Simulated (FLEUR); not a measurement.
# Several settings converged on BAs (R3m, 2 atoms in the cell)

```
CELL_PARAMETERS angstrom
      0.00000     2.38283     2.38283
      2.38283     0.00000     2.38283
      2.38283     2.38283     0.00000
ATOMIC_POSITIONS crystal
  B  0.00606 0.00606 0.00606
  As 0.25000 0.25000 0.25000
```

Base method: PBE, all-electron FLAPW (FLEUR), scalar-relativistic valence in FLEUR.

Base settings: Kmax = 4.7 1/bohr; GmaxXC = 14.1 1/bohr; xcFunctional = pbe; jspins = 1; l_soc = F; mode = hist; fermiSmearingEnergy = 0.00073499 Htr; mesh (inpgen div1-3) = 4 4 4; inpgen gamma flag = true; Gmax = 14.1 1/bohr.

Core times come from one kind of shared machine, to one figure; runs under 30 s give none.

**Shifted k-point meshes**

In this ladder: kpt_gamma = false.

Only quantities that move along the ladder and can be compared are tabulated.

These are the values that this program gave, and no reference: the default basis lacks the next d shell.

| kpt_div | free energy less the last step's (meV/atom) | core time / last (rough) |
|---|---|---|
| 2 2 2 | 65.11 | – |
| 4 4 4 | 1.10 | – |
| 6 6 6 | 0.34 | 0.1 |
| 8 8 8 | 0.17 | 0.2 |
| 10 10 10 | 0.10 | 0.4 |
| 14 14 14 | 0.00 | 1 |

Coarsest kpt_div that holds the free energy within 2 meV/atom of the last step, with all finer ones: 4 4 4; the step before is off by 65 meV/atom.

**The width of Fermi-Dirac smearing**

The mesh stays at the base's, so the ladder's end is converged at best in this setting alone.

Only quantities that move along the ladder and can be compared are tabulated.

These are the values that this program gave, and no reference: the default basis lacks the next d shell.

| fermiSmearingEnergy | free energy less the last step's (meV/atom) |
|---|---|
| 0.0367493 Htr | -204.12 |
| 0.0183747 Htr | -19.76 |
| 0.00734986 Htr | -0.45 |
| 0.00367493 Htr | 0.00 |

Widest fermiSmearingEnergy that holds the free energy within 2 meV/atom of the last step, with all finer ones: 0.00734986 Htr; the step before is off by 20 meV/atom.

On the base run: the starting cell has typed, rounded lattice constants, without a prior relaxation at this level. Its lattice was rescaled by up to half a per cent. One atom was moved a little off its site on purpose. Values depend on the basis (sphere radii, cutoffs, local orbitals), which need not be converged.
